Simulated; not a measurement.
The reference is YB₂C₂ (space group P4_2/mmc, No. 131; a = 3.781 Å, c = 7.068 Å; a cell from a computed database, its experimental status unchecked).

Computed with PBEsol (PAW; 420 eV plane waves; spin-orbit coupling left out).

Base values:

- Volume per atom = 10.10 Å³
- c/a ratio = 1.870

The change: hydrostatic tension (pressure −2 GPa).

Q: How does this affect the volume per atom and c/a ratio?

A: The volume per atom goes up by 0.134 Å³ (10.10 Å³ → 10.24 Å³); the c/a ratio goes up by 0.0119, from 1.870 to 1.881.

Load acts through the strain it causes; cell and atoms are relaxed under it. No phonon test of stability was made. All final runs are without spin polarisation.
